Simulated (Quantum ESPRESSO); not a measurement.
A working Quantum ESPRESSO input for a (001) slab of CdSe (cut from a parent of space group no. 186; 4 atoms in the cell) (DFT, PBE, plane waves, GBRV 1.5 ultrasoft (PBE) pseudopotentials):

```fortran
&control
   calculation = 'scf'
   outdir = './work'
   pseudo_dir = './'
   tprnfor = .true.
   tstress = .true.
/
&system
   ibrav = 4
   A = 4.2574296912
   C = 20.2104000000
   nat = 4
   ntyp = 2
   ecutwfc = 40
   ecutrho = 200
   occupations = 'smearing'
   smearing = 'fermi-dirac'
   degauss = 0.0036749
/
&electrons
   conv_thr = 1.0d-10
   mixing_beta = 0.3
   mixing_mode = 'local-TF'
/
ATOMIC_SPECIES
Cd   112.4140  cd_pbe_v1.uspp.F.UPF
Se    78.9710  se_pbe_v1.uspp.F.UPF
ATOMIC_POSITIONS crystal
Cd    0.6666666667    0.3333333333    0.3463560000
Cd    0.3333333333    0.6666666667    0.5217610000
Se    0.6666666667    0.3333333333    0.4782440000
Se    0.3333333333    0.6666666667    0.6536440000
K_POINTS automatic
7 7 1  0 0 0
```

The run converged in 24 iterations: free energy E − TS -4307.0585 eV; Fermi level (on the code's own zero) -1.52 eV; pressure averaged over the cell with its vacuum -0.20 GPa; largest force (vector length) 1.021 eV/Å. Each of these slips is then made, one at a time:

(1)
```diff
-   smearing = 'fermi-dirac'
+   smearing = 'gausian'
```

(2)
```diff
-   ntyp = 2
+   ntyp = 3
```

Question: How does each altered input end?

Answer: 
(1) A value that the program does not know. The program stopped before any SCF iteration.
```
Error in routine  set_occupations (1):
smearing gausian unknown
```

(2) A species count that does not match the list of species. The program stopped before any SCF iteration.
```
Error in routine  card_atomic_species (5010):
cannot read atomic specie from: ATOMIC_POSITIONS crystal
```

The starting cell comes from a database of computed structures (which also holds hypothetical and non-ambient phases and stackings), without a prior relaxation at this level. The slab is cut from that crystal, and its faces are unrelaxed. Its lattice was rescaled in the plane by a random factor within 2.5 % of one. Spin polarisation is off, though cut faces can carry moments; the slab shows no gap. The two faces of this cut differ, and no dipole correction was used. In the base run, forces exceed 1 eV/Å.

Left out of this page: 5 runs of the series outside the window shown, repeating another row's setting, or not comparable.
